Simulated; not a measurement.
Consider SrO in the rock salt structure (space group Fm-3m, No. 225; a = 5.1949 Å).

The values are results of PBE/PAW, no spin-orbit coupling, not measurements.

Base values:

The valley order is X along ⟨100⟩ 3.33 eV; Γ 3.79 eV and the electron mass comes out as 1.2 mₑ along k, 0.41 mₑ across (at X).

It is then changed as follows: the cell is scaled by 1.0300 in all directions; the atoms relax in the strained cell.

Task: Estimate the effect on the valley order.

Result: The valley order (the lowest conduction-band minima on the path, energy above the VBM, named in the base's zone) becomes Γ 3.20 eV; X along ⟨100⟩ 3.34 eV (base: X along ⟨100⟩ 3.33 eV; Γ 3.79 eV).

Task: How does this affect the electron mass?

Result: The electron mass goes from 1.2 mₑ along k, 0.41 mₑ across (at X) to 0.33 mₑ (at Γ).

The levels and masses belong to the bands next to the band gap. Effective masses come from finite differences of ±0.01 Å⁻¹. Along k means along the line from Γ to the band edge. Whether these cells are dynamically stable was not tested.
